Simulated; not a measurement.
Levels about the gap of amorphous Si₃₆N₄₈ (84 atoms in a cell of 953 Å³, 2.93 g/cm³; zone centre alone, so wide bands show as single levels with stretches between that a denser mesh fills), at the geometry that PBE relaxed, where it gives 0.1 GPa on a denser mesh. The participation number counts the atoms over which a state spreads; weights are charges in smoothed Voronoi cells. The levels come from a single point, so bond lengths are those of that geometry. Method of the levels: PBE, scalar-relativistic without spin-orbit coupling. Sampling: the zone centre alone; Fermi-Dirac width 0.02 eV; no spin polarisation. At PBE the levels at the filled edge of the gap are localised (band-tail or defect states), and the nearest spread-out levels lie 3.2 eV apart at the zone centre.

A CHGNet melt-quench gave the starting glass, which DFT then relaxed. N atoms were pushed apart under 1.9 Å during the dynamics, to hinder bonds among them. It is the lowest in DFT energy of 2 quenches. It is a model cell: composition and starting density were chosen by hand, and all elements were melted together. No dispersion term was used. Its density started from a set value of 2.98 and ended at 2.93 g/cm³. The quench (nominally 300 K/ps over its main leg) was far faster than any real one, so the model tends to hold more defects than a real film. One small periodic cell is one sample of the glass; other quenches scatter about these values. The volume was free in the relaxation, at fixed shape. Stress components on the final sampling reach 3.6 GPa.

```
E - E(highest filled), eV  filling  participation number        largest on  weight N  weight Si
-------------------------  -------  --------------------  ----------------  --------  ---------
-1.01                       filled                  18.2   N, 3 neighbours      0.90       0.10
-0.90                       filled                  17.7   N, 3 neighbours      0.89       0.11
-0.81                       filled                  21.3   N, 3 neighbours      0.90       0.10
-0.72                       filled                   7.1   N, 3 neighbours      0.89       0.11
-0.58                       filled                  10.9   N, 2 neighbours      0.88       0.12
-0.44                       filled                   8.4   N, 2 neighbours      0.89       0.11
0.00                        filled                   2.7   N, 2 neighbours      0.88       0.12
2.36                         empty                  35.5  Si, 5 neighbours      0.52       0.48
3.00                         empty                  38.8  Si, 5 neighbours      0.46       0.54
3.16                         empty                  28.1  Si, 4 neighbours      0.46       0.54
3.25                         empty                  38.7  Si, 5 neighbours      0.48       0.52
3.40                         empty                  52.1  Si, 4 neighbours      0.46       0.54
3.47                         empty                  43.4  Si, 4 neighbours      0.46       0.54
3.52                         empty                  53.4  Si, 4 neighbours      0.46       0.54
```

Most localised among these is the filled level at +0.00 eV, on a N atom, which has 2 neighbours (Si 1.63 Å, Si 1.63 Å).
